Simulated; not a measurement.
Consider CsSnI3 (space group P4/mbm, No. 127; a = 8.536 Å, c = 6.220 Å).

All numbers come from an electronic-structure code, PBEsol, PAW, cutoff 420 eV, without spin-orbit coupling.

Before the change:

- Pressure = 0.00 GPa
- Band gap = 0.28 eV

The change: the cell is scaled by 1.0242 in all directions, atoms relaxed at fixed cell.

**Question.** How does this affect the energy relative to the base, pressure and band gap?

**Answer.** The energy grows by 12 meV/atom; the pressure (mean of the normal stresses, compression positive) goes from zero to -1.08 GPa; the band gap rises by 0.21 eV (0.28 eV → 0.49 eV).

With I present, leaving out spin-orbit coupling can change the band edges. The scaled cell is held under an imposed strain; the base cell is relaxed. No phonon test of stability was made. A zero or small gap of CsSnI3 can be the functional's error rather than a property of the material.
